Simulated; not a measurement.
**(Sr,Ba)O: BaSr3O4**

A 16-atom cell of (Sr,Ba)O started in the rock salt structure, site fractions Sr 0.750, Ba 0.250, short-range order -0.11 among the nearest mixed sites of the first mixed sublattice (0 is random, a negative value favours unlike neighbours), space group Cmmm at the end, an ordered arrangement that its symmetry holds.

These are PBE (plane waves to 420 eV, PAW) values and carry that method's errors. No spin–orbit coupling; PBE gaps are too small against experiment. Its k-point mesh 4×4×4, Fermi–Dirac width 0.01 eV.

| Property | Value |
|---|---|
| volume per atom | 18.58 Å³ |
| O–Sr bonds (within 1.22 times the sum of covalent radii) | 2.631 Å on average, from 2.595 to 2.650 (36) |
| Ba–O bonds (within 1.22 times the sum of covalent radii) | 2.702 Å on average, from 2.700 to 2.704 (12) |
| PBE gap over the mesh and listed points off it | 2.81 eV |

```xyz
16
Lattice="-0.0033 5.2971 5.2974 5.2941 0.0000 5.2941 5.2974 5.2971 -0.0033" Properties=species:S:1:pos:R:3 pbc="T T T"
Sr     0.0000     0.0000     0.0000
Sr     2.6487     2.6486    -0.0017
Sr     2.6470     0.0000     2.6470
Sr     5.2957     2.6486     2.6454
Sr    -0.0017     2.6486     2.6487
Ba     2.6470     5.2971     2.6470
Sr     2.6454     2.6486     5.2957
Ba     5.2941     5.2971     5.2941
O      2.6470     2.5974     2.6470
O      5.3504     5.2971     2.5907
O      5.2941     2.5974     5.2941
O      7.9974     5.2971     5.2378
O      2.5907     5.2971     5.3504
O      5.2941     7.9968     5.2941
O      5.2378     5.2971     7.9974
O      7.9411     7.9968     7.9411
```
